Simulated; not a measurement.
Functionals compared on the (110) surface of rutile TiO2 in its 1x1 cell (cut with top plane O, bottom plane O), outermost plane spacing 1.28 Å in the ideal cut, in the program (plane waves, PAW). The structure was relaxed with PBE; the other rows are single points on it, each with its references at the same level. Cutoff 420 eV (500 eV for r2SCAN). Ionisation potential less electron affinity is the bulk band gap; PBE's edges come from a band calculation, the others move with the bulk's levels on the slab's mesh. HSE06 used the coarser mesh 5x3x1.

Model: 24-atom slab, O16Ti8, 12.4 Å thick at the start, 9x4x1 mesh, Fermi-Dirac 0.025 eV, dipole correction, all atoms relaxed; symmetry of the start imposed; no spin, no spin-orbit, no U. These notes are the PBE run's.

```csv
functional,surface energy (J/m²),ionisation potential (eV),electron affinity (eV),rough cost of the single point
PBE,0.33,6.25,4.39,–
LDA,0.80,6.58,4.80,very roughly 2.0 core-minutes
PBEsol,0.55,6.29,4.46,very roughly 2.3 core-minutes
RPBE,[?],[?],[?],about 2.1 core-minutes (a rough figure)
r2SCAN,0.63,6.61,4.42,roughly 3 core-minutes
HSE06,0.50,7.37,4.03,roughly 19 core-minutes
```

### Question
Complete the blanks.

### Answer

- RPBE, surface energy (J/m²): 0.08
- RPBE, ionisation potential (eV): 6.12
- RPBE, electron affinity (eV): 4.22

The program is a code for electronic structure.
